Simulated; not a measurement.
**Lattice constant a of antifluorite Rb2S at several levels of theory**

No measured value is used here.

Q: Put these levels in order of the lattice constant a that they give for antifluorite Rb2S, smallest first: LDA, PBE-D3(BJ), PBE0.

A: LDA (7.523 Å), PBE-D3(BJ) (7.707 Å), PBE0 (7.777 Å)

Cutoffs and k meshes differ between the levels. The program's density-functional and Hartree–Fock values are scalar-relativistic unless marked +SOC, with PAW data made under PBE.
